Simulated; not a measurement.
Input:

```
CELL_PARAMETERS angstrom
      0.01221     1.81378     1.81378
      1.81378     0.01221     1.81378
      1.81378     1.81378     0.01221
ATOMIC_POSITIONS crystal
  B  0.00006 0.00006 0.00006
  N  0.24994 0.24994 0.24994
```

The numbers are results of PBE, rigid bands (plane waves, PAW, scalar-relativistic), not measurements. Condition of this run: uniaxial stress along [111] of -9 GPa (compression positive) (the target of the relaxation). Cell: cell and atoms relaxed with PBEsol, then loaded as said.

Problem. What conductivity effective mass do dilute electrons have at 300 K?

Solution. 0.39 mₑ.

Problem. Predict the hole conductivity mass (n e² τ/σ, with σ averaged over directions) at 300 K. Is it the same along [111] and across it?

Solution. 0.70 mₑ from the averaged σ. It is not the same: the holes are heavier along [111] than across it.

Problem. And the band gap?

Solution. 4.45 eV at this level; semilocal functionals usually fall short of the measured gap.

Rigid bands, one relaxation time for all states, no polarons. Spin-orbit coupling is left out. Geometry: cell and atoms relaxed with PBEsol.
